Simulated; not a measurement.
The parent structure is Li₂Se in the anti-fluorite structure (space group Fm-3m, No. 225; a = 5.9448 Å). Axes: x, y, z lie along the cube axes.

All numbers come from PBEsol, PAW, 420 eV (scalar-relativistic without spin-orbit coupling).

One thing is altered: uniaxial strain ε_zz = +3.00 %, all other strain components held at zero; the atoms relax in the strained cell.

Problem. Predict the stress tensor and what it implies for the stiffness.

Solution. Stress of the strained cell less that of the base (GPa, compression positive):
```
  -0.49    0.00    0.00
   0.00   -0.49    0.00
   0.00    0.00   -1.97
```

Then −Δσ_ii/ε with ε = 0.0300 gives secant stiffness values (nonlinear terms included at this strain): C33 ≈ 66 GPa, C13 ≈ 16 GPa and C23 ≈ 16 GPa.

Whether these cells are dynamically stable was not tested.
